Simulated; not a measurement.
Consider a (10-10) superlattice of 8 layers of AlN and 2 of ZnO (both in the wurtzite type), in-plane lattice that of AlN; the cell holds Al16N16Zn4O4.

The numbers are results of PBE (plane waves to 420 eV, PAW), not measurements. No spin–orbit coupling; PBE gaps are too small against experiment. Its k-point mesh 8×5×1, Fermi–Dirac width 0.01 eV.

Task: Predict its period and gap.

Result: period: 27.60 Å
in-plane lattice vector: 3.130 Å
strain of bulk ZnO held on this lattice, in plane and along the normal: -4.55 and -5.21 %, then +5.37 %
PBE gap of the superlattice over the mesh and listed points off it: 2.06 eV
